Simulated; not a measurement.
Take GaN in the wurtzite structure (space group P6_3mc, No. 186; a = 3.183 Å, c = 5.184 Å) as the base.

The other end (x = 1) is AlN in the wurtzite structure (space group P6_3mc, No. 186): 10.40 Å³/atom, gap 4.88 eV.

Method: DFT with r2SCAN, PAW potentials and a 500 eV plane-wave cutoff, scalar-relativistic without spin-orbit coupling.

For the base:

```
Item                Result
-------------  -----------
Band gap           2.35 eV
Gap character  direct at Γ
```

It is then changed as follows: a fraction x = 0.667 of the Ga sites is given to Al, ordered in a cell of 12 atoms (starting symmetry Cm) and fully relaxed.

Tabulated Pauling electronegativity and covalent radius: Ga 1.81, 1.22 Å; Al 1.61, 1.21 Å.

Starting cell:

```yaml
crystal:
  lattice:
    - [-3.12174, 0.00000, 0.00000]
    - [1.56087, -2.70350, -5.08367]
    - [0.00000, -5.40701, 5.08367]
  atoms:
    - { symbol: Al, position: [0.44411, 0.88823, 0.88922] }
    - { symbol: Al, position: [0.77745, 0.55490, 0.55589] }
    - { symbol: Al, position: [0.11078, 0.22156, 0.22255] }
    - { symbol: Ga, position: [0.72189, 0.44379, 0.94477] }
    - { symbol: Ga, position: [0.05523, 0.11045, 0.61144] }
    - { symbol: Al, position: [0.38856, 0.77712, 0.27811] }
    - { symbol: N, position: [0.23637, 0.47275, 0.09696] }
    - { symbol: N, position: [0.56971, 0.13941, 0.76363] }
    - { symbol: N, position: [0.90304, 0.80608, 0.43029] }
    - { symbol: N, position: [0.84749, 0.69497, 0.81918] }
    - { symbol: N, position: [0.18082, 0.36164, 0.48585] }
    - { symbol: N, position: [0.51415, 0.02830, 0.15251] }
```

Problem. Predict the new band gap.

Solution. The band gap goes up by 1.534 eV, from 2.35 eV to 3.89 eV.

Problem. Estimate the effect on the deviation of the volume from the linear.

Solution. The deviation of the volume from the linear (Vegard-type) interpolation amounts to 0.0 %.

Problem. Estimate the effect on the gap character.

Solution. The gap character (in this cell's own zone, which can be folded) is still direct at Γ.

These are small ordered cells, not random alloys; other orderings at the same x differ. No phonon test of stability was made. k-point labels follow each cell's own Brillouin zone.
